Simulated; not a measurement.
```
Co
1.0
    2.49214     0.00000     0.00000
   -1.24607     2.15826     0.00000
    0.00000     0.00000    24.30463
Co
12
Direct
  0.00000   0.00000   0.99968
  0.66667   0.33333   0.08322
  0.33333   0.66667   0.16678
  0.00000   0.00000   0.25032
  0.33333   0.66667   0.33302
  0.00000   0.00000   0.41656
  0.66667   0.33333   0.50011
  0.33333   0.66667   0.58365
  0.66667   0.33333   0.66635
  0.33333   0.66667   0.74989
  0.00000   0.00000   0.83344
  0.66667   0.33333   0.91698
```
Starting moments (μB, in the order of the record's atoms Co Co Co Co Co Co Co Co Co Co Co Co): 1.7 1.7 1.7 1.7 1.7 1.7 1.7 1.7 1.7 1.7 1.7 1.7.

The numbers are results of PBE (plane waves to 420 eV, PAW), not measurements. Spin–orbit coupling is left out. Its k-point mesh 27×27×4, Fermi–Dirac width 0.1 eV.

Which polytype is this, and how does it compare with the cubic form?

Co 12R (hcch), stacking ACBABACBCBAC, hexagonality 50 %, space group R-3m (a stacking that need not occur in nature; started ferromagnetic); -7 meV/atom against 3C, layer spacing over a = 0.8127 (ideal 0.8165).
